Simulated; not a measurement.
A self-consistent single point of MnBe3 (P4mm, 4 atoms in the cell) with the unnamed code.

Method of the run: LDA (PW92), harder PAW files (source: dft) made with PBE (plane waves; the unnamed code).

The change in words: lattice scaled by 0.98; basis.ecutwfc: 420 eV → 530 eV; hamiltonian.pseudopotentials: {kind: paw} (the program's default PAW files) → {kind: paw, source: dft}. Reference geometry:
```
CELL_PARAMETERS angstrom
      3.23548     0.00000     0.00000
      0.00000     3.23548     0.00000
      0.00000     0.00000     3.23548
ATOMIC_POSITIONS crystal
  Be 0.01545 0.50000 0.50000
  Be 0.50000 0.00000 0.50000
  Be 0.50000 0.50000 0.00000
  Mn 0.00000 0.00000 0.00000
```
Moments meant for the start (each program seeds them in its own way; μB, in the order of the atoms Be Be Be Mn): 0.0 0.0 0.0 4.0.

Reference input (self-consistent single point, DFT, LDA (PW92), plane waves, default PAW files made with PBE): basis.ecutwfc = 420 eV; kpoints.mp_grid.grid = 8 8 8; hamiltonian.xc = lda; hamiltonian.pseudopotentials = {kind: paw} (the program's default PAW files); magnetization.spin_polarized = true; scf.occupations.method = gaussian; scf.occupations.width = 0.1 eV. This run's input differs from it in these lines:

Unnamed-code input:
```diff
@@ -2,5 +2,5 @@
   lattice:
-    - [3.235481, 0.000000, 0.000000]
-    - [0.000000, 3.235481, 0.000000]
-    - [0.000000, 0.000000, 3.235481]
+    - [3.170771, 0.000000, 0.000000]
+    - [0.000000, 3.170771, 0.000000]
+    - [0.000000, 0.000000, 3.170771]
   atoms:
@@ -11,3 +11,3 @@
 basis:
-  ecutwfc: 420.0
+  ecutwfc: 530.0
 kpoints:
@@ -16,3 +16,3 @@
   xc: lda
-  pseudopotentials: { kind: paw }
+  pseudopotentials: { kind: paw, source: dft }
 magnetization:
```

Output, abridged:

```
SCF iter   1: F=—  HF=-5036.143395 eV  |F-HF|=—  |Δ(HF+E_count)|=         —  Δρ=2.10e-1 (↑2.10e-1 ↓1.33e-1)  dr2=2.26e0  dr2_m=8.40e0  M=0.819 μB ∫|m|=1.029 μB  β_m=0.30  ethr=3.10e-3  ⟨swp⟩=4.8  Hψ=12011  notcnv=0
Mixer restart at iter 1: flushing history
all-band conjugate gradients solve this SCF's bands
preconditioner: auto → none
   [... lines left out ...]
SCF iter  10: F=—  HF=-5033.977232 eV  |F-HF|=—  |Δ(HF+E_count)|=   3.02e-9  Δρ=4.62e-6 (↑4.62e-6 ↓7.32e-7)  dr2=9.73e-9  dr2_m=1.55e-9  M=0.733 μB ∫|m|=0.881 μB  β_m=0.71  ethr=2.30e-10  ⟨swp⟩=2.1  Hψ=3843  notcnv=0  defer=223
SCF iter  11: F=-5033.977232 eV  HF=-5033.977232 eV  |F-HF|=4.27e-9  |Δ(HF+E_count)|=   1.83e-9  Δρ=2.15e-6 (↑2.15e-6 ↓1.25e-6)  dr2=4.46e-9  dr2_m=7.67e-11  M=0.733 μB ∫|m|=0.881 μB  ethr=3.60e-11  ⟨swp⟩=5.4  Hψ=9804  notcnv=0
SCF 1 converged in 11 iterations: F = -5033.977232 eV  dr2 = 4.46e-9
Magnetization: 0.7331 μB (13.8666 up, 13.1334 down)
Absolute magnetization: 0.8814 μB (∫|ρ↑−ρ↓|, with the PAW one-centre terms)
Spin contamination: 0.0135 ħ² per cell (⟨S²⟩ above its minimum at these occupations)
Per-site moments (μB) at R_I (Å): [(-0.016070218590408598, 0.9106748424347287), (-0.016055183244262475, 0.9106748424347287), (-0.016055183244262507, 0.9106748424347287), (0.7558669443177157, 0.9248553912219808)]
Free energy (F): -5033.977232 eV
Internal energy: -5033.966312 eV  (E = F + TS)
E sigma→0 (E₀):  -5033.971772 eV
Entropy (-TS):   -0.010920 eV (-2.730 meV/atom)
Fermi energy:    13.216690 eV
--- Forces (eV/Å), atoms counted from 1 ---
  atom   1  Be    -0.41819605     0.00000000     0.00000000
   [... lines left out ...]
  atom   4  Mn     0.19588237     0.00000000     0.00000000
--- Stress (GPa, compression-positive) ---
        2.133089       0.000000       0.000000
        0.000000       2.173640       0.000000
        0.000000       0.000000       2.173640
  P = ⅓ Tr σ = 2.1601 GPa (21.601 kbar)
  The stress holds the Pulay correction. Without it, at fixed plane waves, as pw.x and ABINIT print it: P = -10.0779 GPa
```

The run converged in 11 iterations. Against the reference run the pressure goes from -7.83 to 2.16 GPa, the largest force goes from 0.378 to 0.418 eV/Å and the size of the net moment hardly changes (0.20 to 0.18 μB/atom).

The starting cell comes from a database of computed structures (which also holds hypothetical and non-ambient phases and stackings), without a prior relaxation at this level. Its lattice was rescaled by up to half a per cent. One atom was moved a little off its site on purpose. For this run, on top of that: lattice scaled by 0.98. The moments shrank to a small part of their start, a low-spin state that need not be the lowest. The unnamed code's pressure includes its estimate of the finite-basis (Pulay) stress. Without the estimate this run gives -10.08 GPa. The cutoff lies below the one recommended for these files.
